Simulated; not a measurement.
Start of a relaxation of Ga(P,As) alloy cell Ga2AsP (zinc blende start), prepared with a machine-learned potential:

```xyz
32
Lattice="-5.6231 5.6232 5.6238 5.6231 -5.6232 5.6238 5.6246 5.6248 -5.6238" Properties=species:S:1:pos:R:3 pbc="T T T"
Ga     5.6242     2.8128    -2.8207
Ga     5.6143     0.1271    -0.0015
Ga     5.6235    -2.8112     2.9484
Ga     2.7398     5.5661    -2.8796
Ga    -0.1333     0.0008     0.0021
Ga     2.8711     2.8789    -0.0641
Ga     2.7423    -0.0664     2.8829
Ga     5.6242     2.8128     2.6825
Ga     2.7528    -2.8781     5.5597
Ga     0.1341     5.6232     0.0021
Ga     0.0004     2.8120     2.8197
Ga     2.8856     5.6827     2.7442
Ga     0.0095    -0.1264     5.6223
Ga     2.8724     2.8705     5.6852
Ga    -2.7415     5.6904     2.8829
Ga    -2.8717     2.7535     5.6852
P      1.3765    -1.4697     4.2156
P      7.0403     1.4059     1.3875
P      1.4393     4.2191    -1.4074
As    -1.4331     1.3550     4.2161
As     1.4177     1.4071     1.3722
P      4.2081     4.2196     1.3875
As     4.2422     1.4057     4.2164
As    -4.2414     4.2183     4.2164
As    -1.4169     4.2168     1.3722
P      1.3996     7.0276     1.4430
As     1.4339     4.2690     4.2161
P      4.1845    -4.2183     4.2164
As     1.3984     1.4062     7.0476
P      4.2257     4.2212    -4.1808
P      4.2473     1.4704    -1.4082
As     4.2254    -1.4054     1.4237
```

Method: PBE (plane waves to 420 eV, PAW). Scalar-relativistic, without spin–orbit coupling. Its k-point mesh 3×3×3, Fermi–Dirac width 0.01 eV.

Held fixed: nothing of the cell; free forces relaxed under 0.03 eV/Å.

**Question.** What does it relax into, and how much energy is released?

**Answer.** The energy falls by 0.107 eV, and the end has space group C2, which the start had and the run cannot lower.

```xyz
32
Lattice="-5.6204 5.6218 5.6221 5.6204 -5.6218 5.6221 5.6236 5.6251 -5.6221" Properties=species:S:1:pos:R:3 pbc="T T T"
Ga     5.6228     2.8133    -2.8190
Ga     5.6147     0.0824    -0.0016
Ga     5.6212    -2.8101     2.9008
Ga     2.7644     5.5865    -2.8576
Ga    -0.0879    -0.0004     0.0020
Ga     2.8515     2.8543    -0.0402
Ga     2.7628    -0.0424     2.8601
Ga     5.6228     2.8133     2.7244
Ga     2.7705    -2.8527     5.5819
Ga     0.0895     5.6238     0.0020
Ga     0.0008     2.8117     2.8174
Ga     2.8609     5.6620     2.7645
Ga     0.0073    -0.0808     5.6205
Ga     2.8522     2.8522     5.6634
Ga    -2.7611     5.6658     2.8601
Ga    -2.8506     2.7713     5.6634
P      1.3830    -1.4505     4.2167
P      7.0279     1.4086     1.3842
P      1.4281     4.2188    -1.4059
As    -1.4267     1.3639     4.2163
As     1.4099     1.4044     1.3818
P      4.2177     4.2181     1.3842
As     4.2378     1.4066     4.2159
As    -4.2362     4.2169     4.2159
As    -1.4083     4.2191     1.3818
P      1.4078     7.0276     1.4284
As     1.4283     4.2595     4.2163
P      4.1939    -4.2172     4.2162
As     1.4023     1.4067     7.0464
P      4.2175     4.2209    -4.1937
P      4.2390     1.4522    -1.4054
As     4.2197    -1.4051     1.4242
```
